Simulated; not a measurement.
The starting structures come from a database of crystals and need not be the phases stable at ambient conditions.

Data:

```xyz
10
Lattice="5.3790 0.0000 0.0000 -2.6895 4.6584 0.0000 2.6895 1.5528 4.7649" Properties=species:S:1:pos:R:3 pbc="T T T"
Zn     0.0000     3.1056     0.4592
Zn     5.3790     3.1056     4.3057
Sn     2.6895     4.6584     2.1436
Sn     2.6895     1.5528     2.6213
O      1.9092     2.9788     1.2179
O      3.4699     3.2324     3.5470
O     -0.8448     4.8224     1.2179
O      6.2238     1.3888     3.5470
O      4.3146     1.5156     1.2179
O      1.0644     4.6956     3.5470
```

Space group of this cell: R-3. The cell is taken as given; by PBEsol its mean pressure is -6.9 GPa.

These are PBEsol (plane waves, PAW) values and carry that method's errors.

The current runs along the normal of the first two printed vectors; no spin-orbit coupling. Scaled by the factor s: all lengths (ions clamped). The meshes follow the cell: 8×8×8 and 12×12 across at s = 0.98, 8×8×8 and 12×12 across at s = 1.00, 8×8×8 and 6×6 across at s = 1.02.

```csv
s,mean pressure (GPa),slowest mid-gap decay constant κ (1/Å)
0.98,3.7,?
1.00,-6.9,0.129
1.02,-14.7,0.097
```

Task: Take the slope of the slowest mid-gap decay constant κ against ln s from the two given rows, extrapolate to s = 0.98, and say what the run there gives.

Result: Slope = (0.097 − 0.129) / ln 1.02 = -1.62 1/Å. The line gives 0.129 + (-1.62) × ln 0.98 = 0.162 1/Å. The run gives 0.162 1/Å, as the line does.
